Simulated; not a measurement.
C (diamond, strained to R-3m), r2SCAN, rigid bands: Condition of this run: biaxial stress in (111) of -22 GPa (compression positive) (the target of the relaxation). band gap 4.25 eV, N_c = 5.42e19 cm⁻³ and N_v = 1.94e19 cm⁻³ at 300 K, conductivity masses of 0.389 mₑ (electrons) and 0.453 mₑ (holes). Take k_BT = 0.02585 eV.

Q: A film of it is 2 nm thick. Estimate the confinement energies in an infinite well.

A: ħ²π²/(2m t²) = 0.376 eV·nm²/(m/mₑ × t²) gives 242 meV for electrons and 208 meV for holes, so the gap would widen to about 4.70 eV. Finite barriers and nonparabolic bands lower this, and with several valleys or bands the heaviest mass along the normal sets the lowest level, not this average.

Q: Find the intrinsic carrier density and the intrinsic Fermi level.

A: n_i = √(N_c N_v) exp(−E_g/2k_BT) = 3.24e19 × exp(−82.20) = 6.5e-17 cm⁻³. The level lies (k_BT/2) ln(N_v/N_c) = -13 meV from mid-gap (positive towards the conduction band). Each 0.1 eV added to the gap lowers n_i by a factor of 6.9.

Q: What thermal injection velocity √(2k_BT/πm) limits a ballistic channel?

A: 8.63e6 cm/s for electrons and 7.99e6 cm/s for holes, a ratio of √(m_h/m_e) = 1.08, for dilute carriers.

Rigid, parabolic bands with the computed gap; masses take one relaxation time for all states. Spin-orbit coupling is left out. Geometry: cell and atoms relaxed with PBEsol.
